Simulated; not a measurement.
The complex Mo vacancy + Au on the Mo site in bcc Mo (the Mo site; Mo 2.74 Å away) and its isolated parts, neutral cells.

Computed with PBE, PAW (plane waves to 420 eV). Cell and caveats: 54-site cell; 4×4×4 shifted k-points; no spin–orbit coupling; not converged in cell size; the relaxation kept the symmetry of the starting site.

```tsv
defect	charge	E_f, elements as references (eV)
Mo vacancy	0	2.96
Au on the Mo site	0	1.24
```

### Question
Is the complex bound, and by how much?

### Answer
The complex has E_f = 3.50 eV: 2.96 + 1.24 − (3.50) = 0.70 eV, bound.
